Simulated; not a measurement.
Li: stress against strain

Li (bcc, Im-3m, 20.252 Å³/atom at rest, cube axes along x, y and z) under a strain ε along a cube axis (axis z), the other axes held. PBEsol in a plane-wave DFT program (PAW, default set), 420 eV, 27×27×27 Γ-centred mesh, Fermi-Dirac smearing 0.10 eV; ions are relaxed within the symmetry of each cell. Stress is positive for a compressed cell.

Here s stands for strain and y for stress zz.

```csv
strain (%),stress zz (GPa)
-3.00,?
-1.50,0.23
-1.00,0.15
-0.50,0.08
0.00,0.01
0.50,-0.07
1.00,-0.14
1.50,-0.20
```

Fit y of the 7 rows that show it with a straight line. Means: s 0, y 0.009. About the means, the sum of products is -1.0100 and the sum of squares of s is 7.0000; the slope is their ratio. Least squares gives y = 0.009 - 0.1443·s. Residuals (row less fit): 0.005, -0.003, -0.001, 0.001, -0.007, -0.005, 0.007; standard error 0.006 (degrees of freedom: 5). The slope gives the elastic constant C11 = 14.4 ± 0.2 GPa.

### Question
Predict the withheld y at s = -3.00 from the fit, and compare with the calculation.

### Answer
y = 0.009 - 0.1443 × (-3.0) = 0.442 GPa. The calculation gives 0.48 GPa, 0.038 GPa above the prediction (5.6 % of the range of y, the withheld row included). The row lies outside the fitted rows, so this is an extrapolation. The fitted rows' small residuals come from rounding and a slight curvature, which the straight line leaves out.

One order more, fitted to all 13 runs of the series, follows each within 0.01, so the miss is the next term of a smooth law. In a metal these values are sensitive to mesh and smearing; energies are taken to zero smearing, stresses follow the free energy. Rows are the converged runs of the series near zero and its far end; series whose fitted rows scatter by over a few per cent of the range, as at a crossing or softening among them, aren't shown in this form. Most that stay on the fit to the last digits aren't either.
